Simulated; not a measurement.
Consider AlAs in the zinc blende structure (space group F-43m, No. 216; a = 5.6780 Å). Axes: x, y, z lie along the cube axes.

The change: tensile biaxial strain of 2.42 % in the plane normal to [110], as in epitaxy on a mismatched substrate; the out-of-plane cell vector and the atoms relax.

Levels (PAW): r2SCAN (500 eV, scalar-relativistic without spin-orbit coupling); HSE06+SOC (420 eV, with spin-orbit coupling).

The geometry is relaxed with r2SCAN.

```
Quantity                                      Value
----------------------------  ---------------------
r2SCAN valence-band top at Γ  0.00, -0.25, -0.29 eV
r2SCAN band gap                             1.65 eV
```

Problem. Predict the valence-band top at Γ and band gap from HSE06+SOC.

Solution. The valence-band top at Γ (three highest Kramers pairs, from the VBM) goes from 0.00, -0.25, -0.29 eV to 0.00, -0.22, -0.48 eV; the band gap grows by 0.23 eV, from 1.65 eV to 1.88 eV.

A biaxial case was relaxed in a doubled cell and then solved in the primitive one. Single points use the geometry relaxed with r2SCAN. The hybrid gap comes from the SCF mesh plus the semilocal run's edge points and a few special points and is an upper bound. The spin-orbit shifts are approximate. Whether these cells are dynamically stable was not tested.
